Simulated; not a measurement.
The crystal is seifertite, the high-pressure form of silica with the α-PbO2 structure (Pbcn).

Tunnelling through a barrier is set by its complex band structure: the current falls as exp(−2κd) with the smallest κ.

Data:

```
O2Si
1.0
    4.08843     0.00000     0.00000
    0.00000     5.05293     0.00000
    0.00000     0.00000     4.50424
Si O
4 8
Direct
  0.75000   0.09795   0.28533
  0.25000   0.90205   0.78533
  0.25000   0.59795   0.28533
  0.75000   0.40205   0.78533
  0.98174   0.36728   0.11540
  0.01826   0.63272   0.61540
  0.01826   0.86728   0.11540
  0.98174   0.13272   0.61540
  0.51826   0.13271   0.95527
  0.48174   0.86729   0.45527
  0.48174   0.63271   0.95527
  0.51826   0.36729   0.45527
```

The cell was relaxed by PBE-D3(BJ); by r2SCAN it stands under a pressure of -4.6 GPa.

Transport runs along the normal of the first two printed cell vectors.

The gap is the functional's own. No spin-orbit coupling. Mid-gap values are those at the computed energy nearest the middle.

### Question
State the band gap and the smallest decay constant κ at mid-gap according to r2SCAN.

### Answer
Gap 6.49 eV on a 8×6×8 mesh; κ = 0.411 1/Å, at the zone centre.
